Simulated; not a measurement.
# PBE against r2SCAN: ZnCu2SnS4, biaxial strain +4.26 %, plane normal [001], relaxed out of plane

Take ZnCu2SnS4 (space group I-4, No. 82; a = 5.468 Å, c = 10.935 Å) as the base. Axes: x, y, z lie along a, b, c of the conventional cell.

(Cell as relaxed with PBE.)

Levels (PAW): PBE (420 eV, without spin-orbit coupling); r2SCAN (500 eV, spin-orbit coupling left out).

Each level relaxes its own structure.

```csv
base,PBE,r2SCAN
volume per atom,20.44 Å³,19.83 Å³
lattice parameter a,5.468 Å,5.414 Å
band gap,zero,0.47 eV
```

Modification: tensile biaxial strain of 4.26 % in the plane normal to [001], as in epitaxy on a mismatched substrate; the out-of-plane cell vector and the atoms relax.

| quantity | PBE | r2SCAN |
|---|---|---|
| shortest interatomic distance | 2.348 Å | 2.330 Å |
| energy relative to the base (free energy F) | +17 meV/atom | +18 meV/atom |
| pressure (mean of the normal stresses, compression positive) | -2.0 GPa | -2.2 GPa |

PBE's shortest interatomic distance lies 0.018 Å above r2SCAN's (0.8 %); PBE's energy relative to the base lies 0.6 meV/atom below r2SCAN's. Neither level is exact; r2SCAN is the comparison here, not a measurement.

Stability against distortions was not tested. The final runs are not spin-polarised. Gaps under 0.05 eV, about the width of the smearing, are given as zero. A zero or small gap of ZnCu2SnS4 can be the functional's error rather than a property of the material.
